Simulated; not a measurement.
Consider SnO2 in the rutile structure (space group P4_2/mnm, No. 136).

```
SnO2
1.0
    4.82755     0.00000     0.00000
    0.00000     4.82755     0.00000
    0.00000     0.00000     3.23815
Sn O
2 4
Direct
  0.00000   0.00000   0.00000
  0.50000   0.50000   0.50000
  0.30658   0.30658   0.00000
  0.80658   0.19342   0.50000
  0.19342   0.80658   0.50000
  0.69342   0.69342   0.00000
```

Computed with PBE, without spin-orbit coupling and without spin polarisation, so that any magnetism of holes in the O 2p bands is left out.

Carriers are added at fixed cell with a uniform background, and the atoms are relaxed; the Fermi–Dirac width is that of 300 K.

One change was made to it. Results:

The gap between the host's bands grows by 0.75 eV, from 0.68 eV to 1.43 eV; the Fermi level relative to the doped band's edge (positive inside the band; to 0.05 eV) comes out as +0.60 eV; the gap character is still direct at Γ.

Q: Which change produced these results?
A. holes 2.0×10^21 cm⁻³
B. holes 3.0×10^21 cm⁻³
C. electrons 5.0×10^21 cm⁻³
D. holes 2.0×10^22 cm⁻³
E. holes 5.0×10^21 cm⁻³

A: D, holes 2.0×10^22 cm⁻³. For comparison, the Fermi level from band edge in the other runs: holes 2.0×10^21 cm⁻³ gives +0.30 eV; holes 3.0×10^21 cm⁻³ gives +0.35 eV; holes 5.0×10^21 cm⁻³ gives +0.40 eV; electrons 5.0×10^21 cm⁻³ gives +2.65 eV.

Carriers are added with a uniform compensating background; total energy and stress of such cells depend on the potential's zero and are not compared; many-body gap narrowing is missing at this level. Stability against distortions was not tested.
